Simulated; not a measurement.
Start of a relaxation of fcc Al (1 1 0) on Ge0.875Sn0.125, ordered (1 1 0) (film strained to the substrate, started from cuts of the bulks and a machine-learned relaxation), prepared with a machine-learned potential:

```
CELL_PARAMETERS angstrom
      8.31913     0.00000    -0.01048
      0.00000     5.88252     0.03259
     -1.42244     0.15344    26.36451
ATOMIC_POSITIONS crystal
  Sn 0.35276 0.06782 0.03272
  Ge 0.85400 0.04269 0.03275
  Ge 0.87412 0.28418 0.11029
  Ge 0.37679 0.27961 0.12293
  Ge 0.62519 0.51335 0.11775
  Ge 0.12620 0.51386 0.11800
  Ge 0.61493 0.77224 0.04168
  Ge 0.09559 0.77073 0.04122
  Sn 0.89189 0.01122 0.19221
  Ge 0.39183 0.00724 0.19638
  Ge 0.41157 0.26160 0.27178
  Ge 0.90918 0.26068 0.27693
  Ge 0.15984 0.49268 0.27316
  Ge 0.66053 0.50148 0.27385
  Ge 0.15465 0.74705 0.19653
  Ge 0.62970 0.74754 0.19610
  Sn 0.42441 0.99922 0.35579
  Ge 0.92247 0.97941 0.34940
  Ge 0.93370 0.23788 0.42370
  Ge 0.43467 0.22972 0.44297
  Ge 0.68256 0.46311 0.42960
  Ge 0.18567 0.46779 0.42768
  Ge 0.68197 0.72501 0.35389
  Ge 0.16527 0.72695 0.35169
  Sn 0.95743 0.03092 0.51596
  Ge 0.44028 0.90855 0.50507
  Ge 0.18488 0.67288 0.51034
  Ge 0.70545 0.70318 0.50871
  Al 0.51967 0.65006 0.64229
  Al 0.53036 0.17476 0.64275
  Al 0.01918 0.63447 0.63906
  Al 0.03053 0.14734 0.63485
  Al 0.75850 0.90399 0.60067
  Al 0.75660 0.40211 0.58303
  Al 0.29340 0.94034 0.59037
  Al 0.26897 0.41951 0.58917
  Al 0.54185 0.12437 0.74679
  Al 0.54398 0.61873 0.74631
  Al 0.04464 0.13063 0.74404
  Al 0.04757 0.63073 0.74589
  Al 0.79434 0.37730 0.69299
  Al 0.78565 0.87515 0.70200
  Al 0.28183 0.38615 0.69730
  Al 0.27998 0.88136 0.69536
  Al 0.55759 0.61883 0.85053
  Al 0.56496 0.11053 0.85342
  Al 0.07278 0.62290 0.85002
  Al 0.06439 0.11745 0.85127
  Al 0.80688 0.86842 0.80421
  Al 0.80186 0.36698 0.79904
  Al 0.30628 0.87658 0.80150
  Al 0.30494 0.36503 0.80387
  Al 0.61432 0.11784 0.96003
  Al 0.58720 0.59089 0.95538
  Al 0.06291 0.11254 0.95829
  Al 0.08450 0.58886 0.95471
  Al 0.82591 0.37436 0.90268
  Al 0.82631 0.84765 0.90705
  Al 0.32857 0.34013 0.91149
  Al 0.32809 0.84904 0.90956
```

Method: PBE (plane waves to 420 eV, PAW). Spin–orbit coupling is left out; the runs are not spin-polarised. Its k-point mesh 3×5×1, Fermi–Dirac width 0.05 eV.

Held fixed: cell quantities a, b, gamma; free forces relaxed under 0.04 eV/Å.

What does it relax into, and how much energy is released?

The energy falls by 1.146 eV, and the end has space group P1.

```
CELL_PARAMETERS angstrom
      8.31894     0.00079    -0.05813
      0.00054     5.88035     0.16294
     -1.57329     0.73696    26.45519
ATOMIC_POSITIONS crystal
  Sn 0.35943 0.02990 0.03013
  Ge 0.86264 0.02239 0.03266
  Ge 0.87874 0.24896 0.11170
  Ge 0.38024 0.23926 0.11776
  Ge 0.62889 0.48146 0.11911
  Ge 0.13232 0.48038 0.11939
  Ge 0.62359 0.74872 0.04180
  Ge 0.10275 0.74532 0.04203
  Sn 0.89547 0.96739 0.19380
  Ge 0.39615 0.96252 0.19489
  Ge 0.41198 0.20431 0.27119
  Ge 0.91329 0.20255 0.27644
  Ge 0.16263 0.44553 0.27397
  Ge 0.66279 0.44456 0.27403
  Ge 0.15421 0.70734 0.19624
  Ge 0.63824 0.70641 0.19630
  Sn 0.43045 0.92835 0.35401
  Ge 0.92963 0.92325 0.35301
  Ge 0.94523 0.16241 0.43001
  Ge 0.44787 0.16847 0.43626
  Ge 0.69731 0.40676 0.42922
  Ge 0.19378 0.40297 0.42845
  Ge 0.68745 0.66816 0.35159
  Ge 0.17175 0.66887 0.35161
  Sn 0.97190 0.91015 0.51764
  Ge 0.46564 0.90109 0.51515
  Ge 0.22531 0.62782 0.50573
  Ge 0.70589 0.63423 0.50680
  Al 0.51128 0.70220 0.64177
  Al 0.51084 0.20730 0.64299
  Al 0.01203 0.70541 0.63944
  Al 0.01148 0.19956 0.63953
  Al 0.73744 0.97223 0.59122
  Al 0.74777 0.44176 0.59437
  Al 0.26322 0.97327 0.59025
  Al 0.25267 0.44298 0.59418
  Al 0.53810 0.18196 0.74760
  Al 0.53713 0.68207 0.74711
  Al 0.03763 0.18347 0.74655
  Al 0.03592 0.68140 0.74648
  Al 0.77624 0.44301 0.69689
  Al 0.77792 0.94333 0.69603
  Al 0.27351 0.44332 0.69755
  Al 0.27437 0.94335 0.69582
  Al 0.56122 0.65455 0.85096
  Al 0.56014 0.15341 0.85190
  Al 0.06468 0.65561 0.85050
  Al 0.06356 0.15365 0.85124
  Al 0.80018 0.92005 0.80063
  Al 0.80094 0.41643 0.80030
  Al 0.30044 0.92012 0.80080
  Al 0.30201 0.41664 0.80151
  Al 0.60107 0.12706 0.95710
  Al 0.59007 0.60388 0.95360
  Al 0.07349 0.12656 0.95710
  Al 0.08473 0.60484 0.95331
  Al 0.82652 0.38934 0.90492
  Al 0.82638 0.88688 0.90539
  Al 0.32725 0.37859 0.90914
  Al 0.32630 0.88986 0.90788
```
